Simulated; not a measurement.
Start of a relaxation of rock-salt HfN (0 0 1) on alpha cristobalite (0 0 1) (film strained to the substrate, started from cuts of the bulks and a machine-learned relaxation; slabs Si16O32 and Hf20N20, which can lie off the formulas), prepared with a machine-learned potential:

```xyz
88
Lattice="7.1885 0.0000 0.0060 0.0000 7.1885 -0.0607 -0.5786 -2.0023 24.4435" Properties=species:S:1:pos:R:3 pbc="T T T"
Si     1.7345    -0.0032     5.2503
Si     5.3615     3.5385     4.9639
Si     5.7273     0.0747     1.6623
Si     2.5860     3.4225     1.4032
Si     3.6943     5.6625     3.2773
Si     0.4108     2.0487     3.3466
Si     3.9745     1.4944     6.8355
Si     0.0925     5.0995     6.8842
O      2.8222     0.4379     6.3739
O      6.0568     4.2669     6.2327
O      2.4471     6.4408     3.9404
O      6.4496     3.1099     3.8149
O      4.8192     6.7854     2.8945
O      1.6804     2.7800     2.6231
O      4.3109     4.5784     4.3052
O      0.9566     1.3097     4.6861
O      3.9646     2.5223     1.1055
O      6.3457     5.8692     0.9684
O      4.5457     2.2346     5.4968
O      0.6356     6.1738     5.8004
O      5.1979     0.6990     7.5494
O      1.2457     4.0178     7.2594
O      3.1567     4.8868     1.9460
O      6.9768     0.9496     2.3027
Si     1.9112     0.1180    12.2921
Si     5.2502     3.7395    12.0572
Si     5.9654     0.0098     8.8063
Si     2.2901     3.6469     8.4475
Si     3.6694     5.7000    10.1965
Si     0.4018     2.1685    10.5266
Si     4.0903     1.5712    14.0978
Si    -0.1122     5.4880    13.9628
O      3.0928     0.4326    13.3849
O      5.8442     4.8343    13.1058
O      2.5146    -0.6098    10.9787
O      6.4183     3.1348    11.1044
O      4.9029    -0.4894     9.9291
O      1.5040     3.0681     9.7487
O      4.1367     4.4923    11.1653
O      1.1253     1.4609    11.8128
O      3.3555     2.5529     7.9012
O      6.7928     5.8954     8.2236
O      4.4952     2.5472    12.8444
O      0.8503     6.2763    12.9061
O      5.5347     0.8433    14.5346
O      0.7289     4.2040    14.5638
O      3.0708     5.0235     8.8463
O      6.9827     1.0606     9.5114
Hf    -0.2115    -1.0758    18.9166
Hf     4.1094     0.3613    18.9403
Hf     5.5457     3.2123    18.8815
Hf     2.6743     4.6474    18.8869
Hf     1.2266     1.7910    18.8773
Hf     0.5504     3.8814    16.5312
Hf     4.7973     5.3237    16.6039
Hf     6.2038     1.0089    16.4574
Hf     3.4091     2.4597    16.5344
Hf     1.9596    -0.3900    16.6360
Hf    -0.2000    -1.0012    23.3926
Hf     4.0388     0.4267    23.5924
Hf     5.5683     3.3025    23.4871
Hf     2.6460     4.7168    23.3519
Hf     1.2246     1.8493    23.3915
Hf     0.5082     3.9750    21.0674
Hf     4.8215    -1.7577    21.1455
Hf     6.2502     1.1171    21.1224
Hf     3.3944     2.5346    21.1063
Hf     1.9525    -0.3175    21.0982
N      0.5174     3.9434    18.7915
N      4.8401     5.3760    18.7857
N      6.2621     1.0669    18.8047
N      3.3921     2.5010    18.8037
N      1.9299    -0.3736    18.8081
N     -0.2166    -1.1134    16.7126
N      4.0508     0.2641    16.8121
N      5.5718     3.1853    16.7083
N      2.7051     4.6481    16.7158
N      1.2017     1.7482    16.6798
N      0.5380     4.0420    23.2325
N      4.7944    -1.6984    23.3331
N      6.2172     1.1499    23.3203
N      3.4085     2.5947    23.2712
N      1.8945    -0.3512    23.2423
N     -0.2274    -1.0432    21.2124
N      4.1023     0.3983    21.2452
N      5.5447     3.2750    21.1863
N      2.6823     4.7052    21.1765
N      1.2305     1.8277    21.1573
```

These are PBE (plane waves to 420 eV, PAW) values and carry that method's errors. Spin–orbit coupling is left out; the runs are not spin-polarised. Its k-point mesh 4×4×1, Fermi–Dirac width 0.05 eV.

Held fixed: cell quantities a, b, gamma; free forces relaxed under 0.04 eV/Å.

Q: What does it relax into, and how much energy is released?

A: The energy falls by 2.943 eV, and the end has space group P1.

```xyz
88
Lattice="7.1872 0.0004 0.1376 -0.0008 7.1888 0.0156 -0.1311 -1.7434 24.3881" Properties=species:S:1:pos:R:3 pbc="T T T"
Si     2.0362     0.2185     5.4452
Si     5.6214     3.9250     4.9033
Si     6.0028     0.4310     1.6957
Si     2.6378     3.6141     1.5550
Si     3.7853     5.9529     3.2243
Si     0.6713     2.1644     3.4989
Si     4.1042     2.0691     6.9050
Si     0.0331     5.4660     7.0438
O      3.2146     0.8101     6.3911
O      6.2731     4.9165     5.9950
O      2.6489     6.6030     4.1817
O      6.7420     3.3108     3.9033
O      4.7611     7.1585     2.6912
O      1.9926     2.9074     2.9108
O      4.5935     4.8060     4.0196
O      1.0743     1.4168     4.8918
O      4.0655     2.7391     1.3003
O      6.5677     6.2294     0.9412
O      4.8568     2.6861     5.6085
O      1.1786     6.4126     6.4004
O      5.2118     1.5429     7.9750
O      0.7160     4.1954     7.7944
O      3.0919     5.2286     1.9101
O      7.2572     1.0382     2.5963
Si     2.2271     0.1610    12.7329
Si     5.7883     4.1148    11.9579
Si     5.6230     0.3457     9.0012
Si     2.0448     3.7207     8.6072
Si     3.6103     5.7189    10.4719
Si     0.5676     1.9259    10.6253
Si     4.5403     2.0516    14.0550
Si    -0.1119     5.6284    14.0856
O      3.5316     0.8822    13.3927
O      6.5011     5.4001    12.6896
O      2.7696    -1.0617    11.7980
O      6.9687     3.2301    11.2995
O      4.2654    -0.1394     9.7715
O      1.6825     2.4401     9.5489
O      4.8133     4.6786    10.7892
O      1.3288     1.1850    11.8557
O      3.1931     3.2432     7.5604
O      6.2850     6.2882     8.2164
O      4.8443     3.2127    12.9266
O      1.2914     6.7459    14.0185
O      6.0556     1.3601    14.3887
O      0.7492     4.2523    14.5019
O      2.5725     5.0059     9.4483
O      6.7146     0.8891    10.0721
Hf     0.1579    -1.0358    18.8377
Hf     4.5110     0.4105    18.8956
Hf     5.9326     3.2511    18.9552
Hf     3.0487     4.7024    18.9282
Hf     1.5799     1.8314    18.8852
Hf     0.9475     3.9459    16.4172
Hf     5.2843     5.4500    16.5647
Hf     6.6129     1.1193    16.2388
Hf     3.7849     2.5996    16.5982
Hf     2.3240    -0.3163    16.5579
Hf     0.0323    -1.1171    23.5007
Hf     4.4804     0.3776    23.9080
Hf     5.8590     3.3468    23.6390
Hf     2.9463     4.6795    23.3567
Hf     1.5055     1.7926    23.4135
Hf     0.8372     3.9647    21.0712
Hf     5.1531    -1.7353    21.1520
Hf     6.5822     1.1040    21.2336
Hf     3.7530     2.5038    21.1527
Hf     2.2775    -0.3226    21.1014
N      0.8894     3.9888    18.7498
N      5.2119     5.4301    18.8025
N      6.6330     1.1101    18.8709
N      3.7683     2.5406    18.8273
N      2.3471    -0.3138    18.7325
N      0.2597    -0.9944    16.6852
N      4.5196     0.3660    16.6790
N      5.9547     3.2630    16.7527
N      3.1091     4.7306    16.6139
N      1.6206     1.8221    16.5577
N      0.8780     3.9444    23.2627
N      5.0052    -1.7725    23.3003
N      6.5650     1.1461    23.5065
N      3.7480     2.5833    23.3559
N      2.2145    -0.3831    23.3993
N      0.1175    -1.0463    21.2535
N      4.4352     0.3853    21.2695
N      5.8850     3.2611    21.3430
N      2.9942     4.6949    21.2409
N      1.5670     1.8174    21.1887
```
